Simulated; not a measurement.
The parent structure is PbTiO3 in the cubic perovskite structure (space group Pm-3m, No. 221; a = 3.966 Å).

Levels (PAW): PBE (420 eV, no spin-orbit coupling); r2SCAN (500 eV, without spin-orbit coupling); HSE06 (420 eV, no spin-orbit coupling); PBE+SOC (420 eV, spin-orbit coupling included).

One geometry, relaxed with PBE, under each level:

Notes on the quantities. electron mass: degenerate bands, along [100].

| level | band gap | lowest conduction level above the VBM at special points | electron mass | hole mass | pressure |
|---|---|---|---|---|---|
| PBE | 1.66 eV | Γ 1.66 eV; X 1.66 eV; M 3.29 eV; R 3.60 eV | – | 0.24 mₑ along k, 0.77 mₑ across (at X) | 0.01 GPa |
| r2SCAN | 1.95 eV | Γ 1.95 eV; X 1.95 eV; M 3.57 eV; R 3.90 eV | – | – | -4.36 GPa |
| HSE06 | 2.76 eV | Γ 2.76 eV; X 2.78 eV; M 4.58 eV | – | – | – |
| PBE+SOC | 1.62 eV | Γ 1.62 eV; X 1.64 eV; M 3.25 eV; R 3.35 eV | 0.47, 1.4 mₑ (at Γ) | 0.23 mₑ along k, 0.76 mₑ across (at X) | -0.05 GPa |

Single points use the geometry relaxed with PBE. Their cutoffs differ, which shifts pressures a little. HSE06 was sampled on its mesh, a few special points and the semilocal edge points, so its gap is an upper bound. The spin-orbit shifts are approximate. Spin-orbit coupling, missing from the scalar runs, can matter with Pb. Effective masses come from finite differences of ±0.01 Å⁻¹. Along k means along the line from Γ to the band edge. No phonon test of stability was made. The runs without spin-orbit coupling are not spin-polarised. Many cubic perovskites are stable only at high temperature; tilts and polar distortions were not tested. This is not the structure that PbTiO3 has at room temperature and ambient pressure.
